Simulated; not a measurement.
# ZnS (R3m, No. 160, 36 atoms in the cell; start mp-1196782; a measured phase of this formula has another space group)

All values below come from PBEsol (plane waves, PAW).

Numerical settings: plane-wave cutoff 520 eV, 8×8×8 k mesh, Fermi–Dirac smearing 0.01 eV, scalar-relativistic PAW data made under PBE.

Cell (relaxed at this level):

```
CELL_PARAMETERS angstrom
      1.89340     1.09316    55.68829
     -1.89340     1.09316    55.68829
      0.00000    -2.18631    55.68829
ATOMIC_POSITIONS crystal
  Zn 0.99997 0.99997 0.99997
  Zn 0.94444 0.94444 0.94444
  Zn 0.88890 0.88890 0.88890
  Zn 0.83336 0.83336 0.83336
  Zn 0.77780 0.77780 0.77780
  Zn 0.72223 0.72223 0.72223
  Zn 0.64813 0.64813 0.64813
  Zn 0.59259 0.59259 0.59259
  Zn 0.53705 0.53705 0.53705
  Zn 0.48151 0.48151 0.48151
  Zn 0.40741 0.40741 0.40741
  Zn 0.35185 0.35185 0.35185
  Zn 0.29628 0.29628 0.29628
  Zn 0.24074 0.24074 0.24074
  Zn 0.18520 0.18520 0.18520
  Zn 0.12967 0.12967 0.12967
  Zn 0.09258 0.09258 0.09258
  Zn 0.03705 0.03705 0.03705
  S  0.98609 0.98609 0.98609
  S  0.93056 0.93056 0.93056
  S  0.87501 0.87501 0.87501
  S  0.81948 0.81948 0.81948
  S  0.76389 0.76389 0.76389
  S  0.70835 0.70835 0.70835
  S  0.63425 0.63425 0.63425
  S  0.57871 0.57871 0.57871
  S  0.52317 0.52317 0.52317
  S  0.46763 0.46763 0.46763
  S  0.39353 0.39353 0.39353
  S  0.33794 0.33794 0.33794
  S  0.28240 0.28240 0.28240
  S  0.22686 0.22686 0.22686
  S  0.17132 0.17132 0.17132
  S  0.11579 0.11579 0.11579
  S  0.07871 0.07871 0.07871
  S  0.02317 0.02317 0.02317
```

```
Item                 Value
--------  ----------------
band gap  2.09 eV (direct)
```

The computed numbers hold no vibrational or temperature effects.

The result took around 19 core-minutes (rough).

A start named mp-… is a Materials Project structure, which need not be a measured phase.
